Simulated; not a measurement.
A computed series for CsSnI3: response to strain

Consider CsSnI3 in the cubic perovskite structure (space group Pm-3m, No. 221).

```
CsSnI3
1.0
    6.03051     0.00000     0.00000
    0.00000     6.03051     0.00000
    0.00000     0.00000     6.03051
Cs Sn I
1 1 3
Cartesian
  0.00000   0.00000   0.00000
  3.01526   3.01526   3.01526
  3.01526   0.00000   3.01526
  0.00000   3.01526   3.01526
  3.01526   3.01526   0.00000
```

Cartesian axes are those of the cell as printed.

Strains are applied to the cell and any free atomic positions relax; under biaxial strain the out-of-plane vector relaxes too.

Calculations: LDA (plane waves to 420 eV, PAW, scalar-relativistic without spin-orbit coupling).

Candidates:
(a) biaxial strain −1.20 %, plane normal [001], relaxed out of plane
(b) biaxial strain −2.40 %, plane normal [001], relaxed out of plane
(c) biaxial strain −0.60 %, plane normal [001], relaxed out of plane
(d) biaxial strain −1.80 %, plane normal [001], relaxed out of plane

Notes on the quantities. energy relative to the base: free energy F.

Q: Order them by energy relative to the base, lowest first.

A: (c) biaxial strain −0.60 %, plane normal [001], relaxed out of plane (+0.6 meV/atom), (a) biaxial strain −1.20 %, plane normal [001], relaxed out of plane (+2.4 meV/atom), (d) biaxial strain −1.80 %, plane normal [001], relaxed out of plane (+5.4 meV/atom), (b) biaxial strain −2.40 %, plane normal [001], relaxed out of plane (+9.8 meV/atom)

Stability against distortions was not tested. All final runs are without spin polarisation. Many cubic perovskites are stable only at high temperature; tilts and polar distortions were not tested.

The program is a code for electronic structure.
